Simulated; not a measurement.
AlHO2, pressure series

Take AlHO₂ (space group Pnnm, No. 58; a cell from a computed database, its experimental status unchecked) as the base.

```xyz
8
Lattice="4.1599 0.0000 0.0000 0.0000 4.6943 0.0000 0.0000 0.0000 2.8400" Properties=species:S:1:pos:R:3 pbc="T T T"
Al     2.0800     2.3472     1.4200
Al     0.0000     0.0000     0.0000
H      2.0800     0.0000     1.4200
H      0.0000     2.3472     0.0000
O      3.0760     0.6870     1.4200
O      1.0839     4.0073     1.4200
O      0.9961     1.6601     0.0000
O      3.1638     3.0342     0.0000
```

Cell and atoms are relaxed at each pressure within Pnnm, which holds each hydrogen midway between two oxygens. This is the symmetric-hydrogen-bond form of δ-AlOOH; at low pressure the real crystal has its hydrogen off-centre, nearer to one oxygen, in a lower symmetry that was not tried here.

Method: PBEsol, PAW, cutoff 420 eV, scalar-relativistic without spin-orbit coupling.

Notes on the quantities. enthalpy: H = E + PV relative to the base's energy.

```csv
variant,volume per atom,width of the top valence band,enthalpy,band gap
base,6.93 Å³,1.18 eV,–,6.08 eV
pressure −2 GPa,7.00 Å³,(withheld),-0.09 eV/atom,5.97 eV
pressure −1 GPa,6.96 Å³,1.17 eV,-0.04 eV/atom,6.03 eV
pressure 0.3 GPa,6.92 Å³,1.18 eV,+0.01 eV/atom,6.10 eV
pressure 0.7 GPa,6.91 Å³,1.19 eV,+0.03 eV/atom,6.12 eV
pressure 1.5 GPa,6.89 Å³,1.19 eV,+0.06 eV/atom,6.16 eV
pressure 3 GPa,6.84 Å³,1.21 eV,+0.13 eV/atom,6.24 eV
pressure 5 GPa,6.78 Å³,(withheld),+0.21 eV/atom,6.35 eV
pressure 7.5 GPa,6.71 Å³,1.25 eV,+0.32 eV/atom,6.48 eV
pressure 10 GPa,(withheld),1.27 eV,+0.42 eV/atom,(withheld)
```

**Question.** Complete the table.

**Answer.** 
- pressure −2 GPa, width of the top valence band: 1.16 eV
- pressure 5 GPa, width of the top valence band: 1.23 eV
- pressure 10 GPa, volume per atom: 6.65 Å³
- pressure 10 GPa, band gap: 6.60 eV

Load acts through the strain it causes; cell and atoms are relaxed under it. No phonon test of stability was made. No other phases were tried under pressure.
